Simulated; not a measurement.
For layered MoS2 (P6₃/mmc, No. 194, 6 atoms in the cell; start mp-1018809) in a stacking with Mo directly above Mo, unlike molybdenite, where Mo sits above S of the next layer, LDA (plane waves, PAW, no dispersion correction) gives:

- lattice parameter a: 3.128 Å
- c axis length: 12.200 Å

### Question
What does PBEsol (PAW), also without a dispersion correction, give for the same quantities?

### Answer

- lattice constant a: 3.143 Å (goes up by 0.5 %)
- lattice parameter c: 13.041 Å (grows by 6.9 %)

Changes are worked out from the printed values.

Unless a cell is named, each level is at its own relaxed cell (LDA 17.23, PBEsol 18.59 Å³/atom).

The crystal itself was run without spin with LDA, PBEsol; a magnetic state was not tried in these runs.

Caveats: the relaxation could not lower the start's symmetry, so the cell can be a saddle point above a distorted one (LDA, PBEsol). The program's density-functional and Hartree–Fock values are scalar-relativistic unless marked +SOC, with PAW data made under PBE.

A start named mp-… is a Materials Project structure, which need not be a measured phase.

The program is a first-principles code.
